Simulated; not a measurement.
Start from KCl in the rock salt structure (space group Fm-3m, No. 225; a = 6.3814 Å). Axes: x, y, z lie along the cube axes.

Computed with PBE (plane waves to 420 eV, PAW, no spin-orbit coupling).

Base values:

| Property | Result |
|---|---|
| Volume per atom | 32.48 Å³ |
| Valley order | Γ 5.05 eV |
| Valence-band top at Γ | 0.00, 0.00, 0.00 eV |

Modification: biaxial strain −0.83 %, plane normal [111], relaxed out of plane (Cartesian); in-plane vectors clamped, the third vector and the atoms free.

Problem. Predict the new energy relative to the base, volume per atom, valley order and valence-band top at Γ.

Solution. The energy grows by 0.4 meV/atom; the volume per atom falls by 0.287 Å³ (32.48 Å³ → 32.20 Å³); the valley order (the lowest conduction-band minima on the path, energy above the VBM, named in the base's zone) goes from Γ 5.05 eV to Γ 5.07 eV; X along [010] 6.54 eV; the valence-band top at Γ (three highest levels, from the VBM) becomes 0.00, 0.00, -0.03 eV (base: 0.00, 0.00, 0.00 eV).

The levels and masses belong to the bands next to the band gap. Stability against distortions was not tested.

The program is a quantum-chemistry and plane-wave code.
